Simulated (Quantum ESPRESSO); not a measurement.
```
CELL_PARAMETERS angstrom
      3.71541     0.00000     0.00000
     -3.71541     3.71541     0.00000
      0.00000     0.00000    21.75140
ATOMIC_POSITIONS crystal
  O  0.00000 0.00000 0.44061
  O  0.00000 0.50000 0.32182
  O  0.00000 0.00000 0.67818
  O  0.00000 0.50000 0.55939
  Sr 0.00000 0.50000 0.44061
  Sr 0.00000 0.00000 0.32182
  Sr 0.00000 0.50000 0.67818
  Sr 0.00000 0.00000 0.55939
```

Computed with PBEsol, GBRV 1.5 ultrasoft (PBESOL) pseudopotentials (plane waves; Quantum ESPRESSO).

The set-up and first iterations of a Quantum ESPRESSO log for a (001) slab of SrO (cut from a parent of space group no. 225; 8 atoms in the cell):

```
     Message from routine setup:
     using ibrav=0 with symmetry is DISCOURAGED, use correct ibrav instead
     G-vector sticks info
     --------------------
     sticks:   dense  smooth     PW     G-vecs:    dense   smooth      PW
     Sum         777     621    197                96753    69073   12691

     bravais-lattice index     =            0
     lattice parameter (alat)  =       7.0211  a.u.
     unit-cell volume          =    2026.2721 (a.u.)^3
     number of atoms/cell      =            8
     number of atomic types    =            2
     number of electrons       =        64.00
     number of Kohn-Sham states=           38
     kinetic-energy cutoff     =      40.0000  Ry
     charge density cutoff     =     200.0000  Ry
     scf convergence threshold =      1.0E-09
     mixing beta               =       0.3000
     number of iterations used =            8  local-TF  mixing
     Exchange-correlation= SLA  PW   PSX  PSC
   [... lines left out ...]

   Cartesian axes

     site n.     atom                  positions (alat units)
         1        O      tau(   1) = (   0.0000000   0.0000000   2.5794710  )
         2        O      tau(   2) = (   0.5000000   0.5000000   1.8840419  )
         3        O      tau(   3) = (   0.0000000   0.0000000   3.9703290  )
         4        O      tau(   4) = (   0.5000000   0.5000000   3.2749000  )
         5        Sr     tau(   5) = (   0.5000000   0.5000000   2.5794710  )
         6        Sr     tau(   6) = (   0.0000000   0.0000000   1.8840419  )
         7        Sr     tau(   7) = (   0.5000000   0.5000000   3.9703290  )
         8        Sr     tau(   8) = (   0.0000000   0.0000000   3.2749000  )

     number of k points=    20  Marzari-Vanderbilt smearing, width (Ry)=  0.0100
                       cart. coord. in units 2pi/alat
        k(    1) = (   0.0625000   0.1250000   0.0000000), wk =   0.1250000
        k(    2) = (   0.0625000   0.2500000   0.0000000), wk =   0.1250000
        k(    3) = (   0.0625000   0.3750000   0.0000000), wk =   0.1250000
   [... 17 lines left out ...]

     Dense  grid:    96753 G-vectors     FFT dimensions: (  32,  48, 192)

     Smooth grid:    69073 G-vectors     FFT dimensions: (  30,  40, 180)

     Initial potential from superposition of free atoms

     starting charge      63.8769, renormalised to      64.0000

     negative rho (up, down):  2.532E-01 0.000E+00
     Self-consistent Calculation

     iteration #  1     ecut=    40.00 Ry     beta= 0.30

     negative rho (up, down):  2.514E-01 0.000E+00

     total energy              =    -410.42213063 Ry
     estimated scf accuracy    <       3.41265028 Ry

     iteration #  2     ecut=    40.00 Ry     beta= 0.30

     negative rho (up, down):  2.499E-01 0.000E+00

     total energy              =    -409.96590550 Ry
     estimated scf accuracy    <       1.53424591 Ry

     iteration #  3     ecut=    40.00 Ry     beta= 0.30

     negative rho (up, down):  2.556E-01 0.000E+00

     total energy              =    -410.16901551 Ry
     estimated scf accuracy    <       0.27292778 Ry
```

### Question
Will this run converge, and how will it end?

### Answer
The run converged in 25 iterations. Its thresholds were met; that alone does not show that basis and mesh suffice. It ends on: free energy E − TS -5579.9520 eV; top of the valence band (on the code's own zero) 1.56 eV; gap on the k-point mesh 2.70 eV; pressure averaged over the cell with its vacuum -3.54 GPa; largest force (vector length) 0.505 eV/Å. The log goes on:

```
   [... 20 blocks of this kind left out ...]

     iteration # 24     ecut=    40.00 Ry     beta= 0.30

     negative rho (up, down):  2.640E-01 0.000E+00

     total energy              =    -410.11890756 Ry
     estimated scf accuracy    <          7.0E-09 Ry

     iteration # 25     ecut=    40.00 Ry     beta= 0.30

     negative rho (up, down):  2.640E-01 0.000E+00
     End of self-consistent calculation

     the Fermi energy is     2.4949 ev

!    total energy              =    -410.11890755 Ry
     estimated scf accuracy    <          6.2E-10 Ry
     smearing contrib. (-TS)   =       0.00000000 Ry
     internal energy E=F+TS    =    -410.11890755 Ry

     convergence has been achieved in  25 iterations

     negative rho (up, down):  2.640E-01 0.000E+00

     Forces acting on atoms (cartesian axes, Ry/au):

     atom    1 type  1   force =     0.00000000    0.00000000   -0.00808740
     atom    2 type  1   force =     0.00000000    0.00000000    0.01962901
     atom    3 type  1   force =     0.00000000    0.00000000   -0.01962901
     atom    4 type  1   force =     0.00000000    0.00000000    0.00808740
     atom    5 type  2   force =     0.00000000    0.00000000   -0.00500735
     atom    6 type  2   force =     0.00000000    0.00000000    0.00489259
   [... lines left out ...]

     Total force =     0.031614     Total SCF correction =     0.000037

     negative rho (up, down):  2.640E-01 0.000E+00
          total   stress  (Ry/bohr**3)                   (kbar)     P=      -35.44
  -0.00028776   0.00000000   0.00000000          -42.33        0.00        0.00
   0.00000000  -0.00028776   0.00000000            0.00      -42.33        0.00
   0.00000000   0.00000000  -0.00014716            0.00        0.00      -21.65

   JOB DONE.
```

For comparison: a first run was changed to give this one (K_POINTS: automatic 5 5 1 0 0 0 → automatic 8 8 1 1 1 0), and from it to this one the free energy is nearly the same (within 1 meV/atom), the largest force stays at 0.505 eV/Å and the gap on the mesh goes from 2.591 to 2.697 eV.

The starting cell comes from a database of computed structures (which also holds hypothetical and non-ambient phases and stackings), without a prior relaxation at this level. The slab is cut from that crystal, and its faces are unrelaxed. Its lattice was rescaled in the plane by a random factor within 2.5 % of one. Spin polarisation is off, though cut faces can carry moments; a gap of a slab can lie between surface states. The shifted mesh does not hold Γ, so a gap read on it misses any band edge there.

The run was DFT, PBEsol, plane waves, GBRV 1.5 ultrasoft (PBESOL) pseudopotentials. Main settings of its input:

ecutwfc: 40 Ry
ecutrho: 200 Ry
occupations: smearing
smearing: cold
degauss: 0.0099958 Ry
mixing_mode: local-TF
potentials: {O: o_pbesol_v1.2.uspp.F.UPF, Sr: sr_pbesol_v1.uspp.F.UPF}
K_POINTS: automatic 8 8 1 1 1 0
conv_thr: 1e-09 Ry
mixing_beta: 0.3
